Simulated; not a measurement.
## Au on the 1x1 (100) surface of monoclinic ZrO2 (cut with top plane 2 O), one in a 1x1 cell, started at the site 'hollow O-O-O over O at depth 6.9 Å'

Host crystal: monoclinic ZrO2, with a band gap (PBE, scalar-relativistic without spin-orbit coupling).

Computed with PBE (plane waves to 420 eV, PAW).

Slab: 25 atoms, 9.4 Å thick at the start under the adsorbate (thin: gaps and levels are the slab's own); k 4x4x1, smearing 0.01 eV, dipole-corrected; 12 atoms held, the rest relaxed; no symmetry held; spin-polarised, ending with about 1.0 μB a cell; orders that need a larger cell were not tried, no spin-orbit, no U, no dispersion correction. At the end it is bonded to O + 2 Zr. In PBE it is, or lies within 0.03 eV of, the lowest of the starts that converged.

```
Quantity                                                                                                                                                           Value
--------------------------------------------------------------------------------------  --------------------------------------------------------------------------------
adsorption energy against an atom of fcc Au                                                                                                                      1.96 eV
gap of the slab on its k-mesh                                                                                                                                    0.58 eV
highest filled level below the top vacuum level                                                                                                                  5.58 eV
change of the step from the bottom to the top vacuum level, against the clean slab                                                                              -0.33 eV
energy released by relaxation                                                                                                                                    0.62 eV
height of the binding atom over the mean of the host atoms within 0.3 Å of the top one                                                                           1.007 Å
magnetic moment of the cell                                                                                                                                      1.00 μB
nearest host atoms of the binding atom                                                                                            O at 2.19 Å, Zr at 2.88 Å, O at 3.14 Å
largest move of a host atom                                                                                                                                       0.17 Å
caution                                                                                 the clean host was not checked against rearrangement in a larger or rattled cell
note                                                                                                     in the relaxation the adsorbate left its starting site by 0.7 Å
cost                                                                                                                              about 28 core-minutes (a rough figure)
```

A negative adsorption energy means that the adsorbate is more stable on the surface than in its reference.
